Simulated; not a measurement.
Start from PbI2 in the 2H-MoS2 type structure (space group P6_3/mmc, No. 194; a = 4.398 Å, c = 14.845 Å; a hypothetical phase, not in the database extracts checked).

The values are results of PBE-D3(BJ), spin-orbit coupling left out, earlier PAW set, not measurements.

For the base:

```
Quantity                           Result
-------------------  --------------------
Gap character        indirect, near Γ → K
Lattice parameter a               4.398 Å
```

Perturbation: the layers are restacked (two layers a cell, second turned by 180° and shifted by a/√3 the other way, start P6_3/mmc; a/√3 is a third of the long diagonal of a hexagonal layer's cell, and shifts in brackets are in units of the in-plane vectors) and relaxed.

Starting cell:

```
CELL_PARAMETERS angstrom
     -2.19884    -3.80851     0.00000
     -2.19884     3.80851     0.00000
      0.00000     0.00000   -14.84532
ATOMIC_POSITIONS crystal
  I  0.33333 0.66667 0.00000
  Pb 0.66667 0.33333 0.86212
  I  0.33333 0.66667 0.72423
  I  0.33333 0.66667 0.50000
  Pb 0.00000 0.00000 0.36212
  I  0.33333 0.66667 0.22423
```

Task: Estimate the effect on the gap character, energy relative to the base and lattice parameter a.

Result: The gap character (in this cell's own zone, which can be folded) goes from indirect, near Γ (on the line to K) → K to indirect, K–Γ (75 % along) → H; the energy goes up by 25 meV/atom; the lattice parameter a decreases by 0.015 Å to 4.383 Å.

Spin-orbit coupling, missing from the scalar runs, can matter with I and Pb. Whether these cells are dynamically stable was not tested.
